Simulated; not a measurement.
Consider this model of liquid or glassy (it is in mid-quench) Al28O45Ga2. The frame is taken from the quench, at a set temperature of 2175 K (mean kinetic temperature of the ramp that ends there 2321 K), run with the CHGNet potential and a short-range wall. O atoms were pushed apart under 1.9 Å during the dynamics, to hinder bonds among them. The volume is set by the preparation, not predicted. It is a model cell: composition and starting density were chosen by hand, and all elements were melted together. The stretch lasted under a few ps.

```
Al28Ga2O45
1.0
    9.37639     0.00000     0.00000
    0.00000     9.37639     0.00000
    0.00000     0.00000     9.37639
Al O Ga
28 45 2
Direct
  0.53459   0.22108   0.00141
  0.84229   0.28940   0.98365
  0.57703   0.50226   0.88070
  0.88825   0.00400   0.09453
  0.20162   0.21508   0.09507
  0.28030   0.74637   0.81151
  0.12882   0.96534   0.98143
  0.42326   0.65976   0.27492
  0.05401   0.28041   0.44008
  0.19620   0.58520   0.50234
  0.44294   0.37483   0.61734
  0.29651   0.06789   0.72462
  0.35852   0.97109   0.21197
  0.53668   0.06336   0.47242
  0.75992   0.60772   0.13199
  0.29241   0.45818   0.93327
  0.59157   0.77527   0.00123
  0.75736   0.33474   0.65293
  0.87224   0.60142   0.52717
  0.84661   0.05567   0.47877
  0.06010   0.76306   0.27849
  0.08468   0.48485   0.76192
  0.36469   0.33251   0.30932
  0.68779   0.80515   0.30663
  0.63173   0.02463   0.73045
  0.37853   0.81722   0.50442
  0.02266   0.89283   0.55820
  0.83299   0.83368   0.80936
  0.50591   0.12993   0.84395
  0.05570   0.69711   0.44768
  0.67131   0.95853   0.39526
  0.87697   0.21406   0.35767
  0.79807   0.63681   0.34148
  0.74241   0.82311   0.12676
  0.53696   0.74357   0.44039
  0.48765   0.91074   0.65065
  0.75226   0.13262   0.06716
  0.04977   0.11836   0.08324
  0.06238   0.45338   0.40388
  0.69775   0.64959   0.93773
  0.25363   0.90802   0.84622
  0.98745   0.61089   0.14488
  0.70867   0.16063   0.62946
  0.86370   0.93930   0.64806
  0.41947   0.63650   0.87466
  0.16723   0.23950   0.28536
  0.93731   0.36607   0.74408
  0.21380   0.14642   0.90033
  0.95423   0.91417   0.29891
  0.69114   0.33208   0.87867
  0.15512   0.58527   0.90778
  0.92883   0.68085   0.69155
  0.30275   0.68532   0.63338
  0.41796   0.17425   0.58893
  0.02883   0.10801   0.52456
  0.57149   0.46544   0.70204
  0.57536   0.60577   0.16186
  0.32620   0.41637   0.46153
  0.24272   0.71102   0.33866
  0.13745   0.37634   0.03906
  0.15704   0.87300   0.14655
  0.39795   0.17272   0.12967
  0.19156   0.93149   0.60029
  0.34147   0.49416   0.21671
  0.47493   0.83082   0.12484
  0.37111   0.00907   0.38941
  0.53818   0.24544   0.39024
  0.76060   0.39208   0.12236
  0.44037   0.38560   0.96390
  0.25638   0.40567   0.72789
  0.96204   0.90228   0.92186
  0.67482   0.88884   0.86346
  0.78573   0.41943   0.47455
  0.13340   0.49374   0.21923
  0.73800   0.33198   0.30344
```

Calculation: PBE, scalar-relativistic without spin-orbit coupling (plane waves to 420 eV, PAW). Sampling: the zone centre alone; Fermi-Dirac width 0.1 eV; no spin polarisation.

Question: What static pressure (without the ions' kinetic part) does the frame have on this sampling and cutoff?

Answer: 2.10 GPa

Question: Predict the force on each atom.

Answer: 
```json
[
 {"atom": "Al1", "Fx": "0.71", "Fy": "-0.51", "Fz": "-2.31"},
 {"atom": "Al2", "Fx": "-0.79", "Fy": "-0.63", "Fz": "0.52"},
 {"atom": "Al3", "Fx": "-0.36", "Fy": "0.89", "Fz": "1.03"},
 {"atom": "Al4", "Fx": "-0.43", "Fy": "-1.53", "Fz": "1.81"},
 {"atom": "Al5", "Fx": "0.27", "Fy": "-0.67", "Fz": "-1.53"},
 {"atom": "Al6", "Fx": "1.19", "Fy": "-6.69", "Fz": "-0.59"},
 {"atom": "Al7", "Fx": "1.54", "Fy": "1.08", "Fz": "-1.78"},
 {"atom": "Al8", "Fx": "2.24", "Fy": "-0.28", "Fz": "-2.00"},
 {"atom": "Al9", "Fx": "-1.10", "Fy": "-5.98", "Fz": "-1.66"},
 {"atom": "Al10", "Fx": "2.35", "Fy": "-1.19", "Fz": "-0.86"},
 {"atom": "Al11", "Fx": "-4.46", "Fy": "-2.71", "Fz": "-1.20"},
 {"atom": "Al12", "Fx": "1.31", "Fy": "-0.44", "Fz": "1.11"},
 {"atom": "Al13", "Fx": "-0.37", "Fy": "-0.95", "Fz": "-2.40"},
 {"atom": "Al14", "Fx": "-2.83", "Fy": "2.03", "Fz": "0.34"},
 {"atom": "Al15", "Fx": "2.71", "Fy": "-0.82", "Fz": "0.77"},
 {"atom": "Al16", "Fx": "-4.46", "Fy": "2.92", "Fz": "-1.60"},
 {"atom": "Al17", "Fx": "-1.06", "Fy": "1.74", "Fz": "-0.17"},
 {"atom": "Al18", "Fx": "0.07", "Fy": "2.13", "Fz": "1.78"},
 {"atom": "Al19", "Fx": "-0.24", "Fy": "-0.48", "Fz": "-4.19"},
 {"atom": "Al20", "Fx": "-0.79", "Fy": "2.14", "Fz": "-1.81"},
 {"atom": "Al21", "Fx": "-0.70", "Fy": "1.10", "Fz": "-4.20"},
 {"atom": "Al22", "Fx": "-0.92", "Fy": "-0.35", "Fz": "1.80"},
 {"atom": "Al23", "Fx": "1.16", "Fy": "-3.74", "Fz": "-0.32"},
 {"atom": "Al24", "Fx": "0.27", "Fy": "-2.96", "Fz": "0.74"},
 {"atom": "Al25", "Fx": "-4.10", "Fy": "-0.70", "Fz": "3.35"},
 {"atom": "Al26", "Fx": "-0.99", "Fy": "2.90", "Fz": "3.14"},
 {"atom": "Al27", "Fx": "2.32", "Fy": "-0.24", "Fz": "-0.50"},
 {"atom": "Al28", "Fx": "3.16", "Fy": "-2.82", "Fz": "-1.05"},
 {"atom": "O29", "Fx": "0.60", "Fy": "-1.74", "Fz": "-0.36"},
 {"atom": "O30", "Fx": "-5.40", "Fy": "1.38", "Fz": "5.78"},
 {"atom": "O31", "Fx": "2.21", "Fy": "4.07", "Fz": "1.85"},
 {"atom": "O32", "Fx": "0.04", "Fy": "-1.64", "Fz": "-0.18"},
 {"atom": "O33", "Fx": "-0.91", "Fy": "2.48", "Fz": "0.77"},
 {"atom": "O34", "Fx": "1.27", "Fy": "0.58", "Fz": "0.16"},
 {"atom": "O35", "Fx": "-1.65", "Fy": "-2.16", "Fz": "-3.84"},
 {"atom": "O36", "Fx": "0.62", "Fy": "1.92", "Fz": "-1.53"},
 {"atom": "O37", "Fx": "0.31", "Fy": "0.12", "Fz": "-0.89"},
 {"atom": "O38", "Fx": "-4.90", "Fy": "-2.49", "Fz": "-0.21"},
 {"atom": "O39", "Fx": "0.27", "Fy": "2.77", "Fz": "1.94"},
 {"atom": "O40", "Fx": "3.12", "Fy": "-4.92", "Fz": "-1.68"},
 {"atom": "O41", "Fx": "-0.43", "Fy": "2.91", "Fz": "2.24"},
 {"atom": "O42", "Fx": "0.63", "Fy": "1.11", "Fz": "1.57"},
 {"atom": "O43", "Fx": "0.68", "Fy": "-1.59", "Fz": "-2.14"},
 {"atom": "O44", "Fx": "-1.23", "Fy": "-0.49", "Fz": "-1.06"},
 {"atom": "O45", "Fx": "1.51", "Fy": "0.11", "Fz": "1.72"},
 {"atom": "O46", "Fx": "3.08", "Fy": "1.36", "Fz": "0.52"},
 {"atom": "O47", "Fx": "-0.66", "Fy": "0.32", "Fz": "-0.21"},
 {"atom": "O48", "Fx": "0.48", "Fy": "-0.38", "Fz": "-0.91"},
 {"atom": "O49", "Fx": "-2.30", "Fy": "1.28", "Fz": "1.72"},
 {"atom": "O50", "Fx": "1.24", "Fy": "0.18", "Fz": "-0.25"},
 {"atom": "O51", "Fx": "-0.50", "Fy": "2.86", "Fz": "-2.67"},
 {"atom": "O52", "Fx": "-0.58", "Fy": "-0.72", "Fz": "0.13"},
 {"atom": "O53", "Fx": "-1.13", "Fy": "-1.19", "Fz": "-2.56"},
 {"atom": "O54", "Fx": "-1.48", "Fy": "0.91", "Fz": "2.50"},
 {"atom": "O55", "Fx": "-0.67", "Fy": "0.63", "Fz": "0.68"},
 {"atom": "O56", "Fx": "1.84", "Fy": "-0.39", "Fz": "-3.04"},
 {"atom": "O57", "Fx": "-0.47", "Fy": "-0.14", "Fz": "1.41"},
 {"atom": "O58", "Fx": "0.09", "Fy": "2.99", "Fz": "3.95"},
 {"atom": "O59", "Fx": "5.33", "Fy": "-0.35", "Fz": "-0.08"},
 {"atom": "O60", "Fx": "0.67", "Fy": "1.40", "Fz": "0.63"},
 {"atom": "O61", "Fx": "3.23", "Fy": "1.18", "Fz": "-0.84"},
 {"atom": "O62", "Fx": "-0.87", "Fy": "-1.10", "Fz": "1.83"},
 {"atom": "O63", "Fx": "2.76", "Fy": "-0.27", "Fz": "0.10"},
 {"atom": "O64", "Fx": "-1.14", "Fy": "-0.10", "Fz": "-1.28"},
 {"atom": "O65", "Fx": "-4.50", "Fy": "3.32", "Fz": "3.52"},
 {"atom": "O66", "Fx": "0.52", "Fy": "-2.70", "Fz": "-0.51"},
 {"atom": "O67", "Fx": "1.61", "Fy": "2.19", "Fz": "-2.84"},
 {"atom": "O68", "Fx": "0.92", "Fy": "2.59", "Fz": "0.45"},
 {"atom": "O69", "Fx": "5.49", "Fy": "-2.32", "Fz": "1.46"},
 {"atom": "O70", "Fx": "-0.10", "Fy": "0.15", "Fz": "-0.05"},
 {"atom": "O71", "Fx": "-0.76", "Fy": "0.72", "Fz": "1.65"},
 {"atom": "O72", "Fx": "-1.81", "Fy": "2.06", "Fz": "-0.69"},
 {"atom": "O73", "Fx": "0.11", "Fy": "1.51", "Fz": "4.99"},
 {"atom": "Ga74", "Fx": "-1.24", "Fy": "-0.93", "Fz": "-3.10"},
 {"atom": "Ga75", "Fx": "-1.59", "Fy": "-0.73", "Fz": "1.13"}
]
```
(forces in eV/Å)
